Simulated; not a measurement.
Consider PbSe in the rock salt structure (space group Fm-3m, No. 225; a = 6.218 Å). Axes: x, y, z lie along the cube axes.

All numbers come from an electronic-structure code, PBE, PAW, cutoff 420 eV, scalar-relativistic without spin-orbit coupling.

Before the change:

| Property | Result |
|---|---|
| Valley order | L along ⟨111⟩ 0.43 eV; a point along ⟨110⟩, about 0.6 Å⁻¹ from Γ 1.22 eV |

The change: compressive biaxial strain of 2.50 % in the plane normal to [111], as in epitaxy on a mismatched substrate; the out-of-plane cell vector and the atoms relax.

Problem. Predict the new valley order.

Solution. The valley order (the lowest conduction-band minima on the path, energy above the VBM, named in the base's zone) becomes L along [1-1-1] 0.04 eV; L along [111] 0.39 eV; a point along [1-10], about 0.6 Å⁻¹ from Γ 0.81 eV (base: L along ⟨111⟩ 0.43 eV; a point along ⟨110⟩, about 0.6 Å⁻¹ from Γ 1.22 eV).

Problem. How does this affect the energy relative to the base?

Solution. The energy grows by 8.4 meV/atom.

Spin-orbit coupling, missing from the scalar runs, can matter with Pb. The levels and masses belong to the bands next to the band gap. Whether these cells are dynamically stable was not tested. The final runs are not spin-polarised.
